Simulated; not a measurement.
Start from Ge in the diamond structure (space group Fd-3m, No. 227).

```yaml
crystal:
  lattice:
    - [0.00000, 2.83808, 2.83808]
    - [2.83808, 0.00000, 2.83808]
    - [2.83808, 2.83808, 0.00000]
  atoms:
    - { symbol: Ge, position: [0.00000, 0.00000, 0.00000] }
    - { symbol: Ge, position: [0.25000, 0.25000, 0.25000] }
```

Level of theory: plane-wave PAW DFT at the PBEsol level (unnamed code 420 eV), spin-orbit coupling left out.

Strains are applied to the cell and any free atomic positions relax.

One change was made to it. Results:

```csv
quantity,base,after
band gap,zero,0.35 eV
energy relative to the base (free energy F),0 meV/atom,+43 meV/atom
```

Which of these changes matches the shifts?
A) isotropic strain +1.50 %
B) isotropic strain −3.00 %
C) isotropic strain +2.00 %
D) isotropic strain −2.00 %

B, isotropic strain −3.00 %. For comparison, the band gap in the other runs: isotropic strain +2.00 % gives zero; isotropic strain −2.00 % gives 0.28 eV; isotropic strain +1.50 % gives zero.

Stability against distortions was not tested. The zero or small gap of Ge can change with the level of theory.
